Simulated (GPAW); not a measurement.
A short convergence ladder for TaS2 (P-3m1, 3 atoms in the cell)

```xyz
3
Lattice="3.3930 0.0000 0.0000 -1.6965 2.9384 0.0000 0.0000 0.0000 6.1865" Properties=species:S:1:pos:R:3 pbc="T T T"
Ta     0.0000     0.0000     0.0000
S      1.6965     0.9795     4.6663
S      0.0000     1.9590     1.5201
```

Base method: PBEsol, GPAW PAW datasets PBEsol (made by gpaw-setup) (plane waves; GPAW 25.7.0).

Base settings: mode = pw; ecut = 550 eV; xc = PBEsol; kpts = 5 5 3; mesh shift (steps) = 0 0 0; occupations.name = methfessel-paxton; occupations.width = 0.1 eV; occupations.order = 0; nbands = -11; convergence.forces = 0.001 eV/Å.

Core times come from one kind of shared machine, to one figure; runs under 30 s give none.

**The force threshold of a relaxation**

On TaS2 (P3m1, 3 atoms in the cell): one atom moved by 0.15 angstrom.

In this ladder: convergence.density = 1e-05 e/electron; optimizer = BFGS.

The mesh stays at the base's, so the ladder's end is converged at best in this setting alone.

The core times show no trend with fmax: rows with the same six relaxation steps range from 0.6 to 1.0, which is noise of the shared machines. The number of relaxation steps is the better guide to cost.

| fmax | free energy less the last step's (meV/atom) | largest force left (eV/Å) | relaxation steps | core time / last (rough) |
|---|---|---|---|---|
| 0.2 eV/Å | 0.33 | 0.1325 | 3 | 0.8 |
| 0.1 eV/Å | 0.05 | 0.0644 | 4 | 0.7 |
| 0.05 eV/Å | 0.00 | 0.0223 | 5 | 0.9 |
| 0.03 eV/Å | 0.00 | 0.0223 | 5 | 0.6 |
| 0.02 eV/Å | 0.00 | 0.0030 | 6 | 1.0 |
| 0.01 eV/Å | 0.00 | 0.0030 | 6 | 0.6 |
| 0.005 eV/Å | 0.00 | 0.0030 | 6 | 0.7 |
| 0.002 eV/Å | 0.00 | 0.0004 | 7 | 0.7 |
| 0.001 eV/Å | 0.00 | 0.0004 | 7 | 1 |

Coarsest fmax that holds the largest force left within 0.02 eV/Å of the last step, with all finer ones: 0.02 eV/Å; the step before is off by 0.022 eV/Å.

Coarsest fmax that holds the free energy within 0.1 meV/atom of the last step, with all finer ones: 0.1 eV/Å; the step before is off by 0.33 meV/atom.

On the base run: the starting cell comes from a database of computed structures (which also holds hypothetical and non-ambient phases and stackings), without a prior relaxation at this level. Its lattice was rescaled by up to half a per cent. Spin polarisation is off; with an odd number of electrons in the cell that forces a metal, and a magnetic state may lie lower. In the base run, with a pressure of about -3 GPa the cell is away from its equilibrium volume at this level. Without a gap this mesh is coarse (it stands for a supercell whose shortest vector is 17 Å).
